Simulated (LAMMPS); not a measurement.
MD from the melt across the composition of Si (diamond structure) with a share x of Si sites Ge; each row has its own temperature. The diamond structure is only that of the cell that was melted: the rows describe disordered networks with about 4.2 to 4.3 neighbours per atom, still ageing, not the crystalline alloy.

Model: classical MD, pair style tersoff, file SiCGe.tersoff (SiCGe.tersoff-Si(D)-Ge), run in LAMMPS.

```tsv
x	volume	state	enthalpy	T (K)
0.1	20.76 ± 0.07 Å³/atom	slow or partial motion within 60 ps, no clear phase	-3.840 ± 0.005 eV/atom	1560
0.25	20.93 ± 0.06 Å³/atom	slow or partial motion within 60 ps, no clear phase	-3.730 ± 0.004 eV/atom	1490
0.5	21.12 ± 0.08 Å³/atom	slow or partial motion within 60 ps, no clear phase	-3.548 ± 0.004 eV/atom	1380
```

Caution: enthalpy drifts during the constant-pressure average: a transition or slow ageing; fluctuation values are void.

States go by the mean squared displacement: a species diffuses where it passes 1.5 Å², still rises and gives D over 1e-6 cm²/s; a crystal has left its structure where atoms lie 0.35 Å off their sites on average or a cubic box changes its shape by 3 %, or the axial ratios of another lie 8 % off the starting cell's, which the potential's own relaxation can also do.

Errors shown are sampling errors alone.
